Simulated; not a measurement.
Adsorption energy and surface dipole of F on the 1x1 (0001) surface of hexagonal WC (cut with top plane W), one in a 1x1 cell, started at the site 'bridge W-W (span 2.9 Å)', worked from the runs' numbers; total energies count from the potentials' own zero.

Host crystal: hexagonal WC, a metal or without a clear band gap (PBE).

The numbers are results of PBE (plane waves to 420 eV, PAW), not measurements.

Model: W4C3 slab (8 atoms with the F), 8.4 Å thick at the start under the adsorbate (thin: gaps and levels are the slab's own), 12x12x1 mesh, Fermi-Dirac 0.1 eV, dipole correction, 3 atoms held, the rest relaxed; held to the start's symmetry, so lower structures may exist; no spin, no spin-orbit, no U, no dispersion correction. At the end it is bonded to 2 W. In PBE this state lies 0.03 eV over the lowest of the starts that converged ('hollow W-W-W').

| quantity | value |
|---|---|
| slab with the adsorbate | -43098.963 eV |
| clean slab, same cell and mesh | -42289.908 eV |
| reference, ½ F2(g) | -805.593 eV |
| area of the cell | 7.39 Å² |
| change of the step from the bottom to the top vacuum level | 0.559 eV |

Q: What is the adsorption energy against this reference?

A: E(slab + adsorbate) − E(slab) − E(reference) = -3.46 eV, so in this state the adsorbate is more stable than in the reference, at a coverage of 13.52 a nm².

Q: What dipole does adsorption add to the slab along the outward normal (Helmholtz relation, ε₀ = 0.005526 e/(V·Å))?

A: p = −ε₀·A·ΔV = -0.023 e·Å = -0.11 D; its negative end points to the vacuum, which raises the vacuum level.
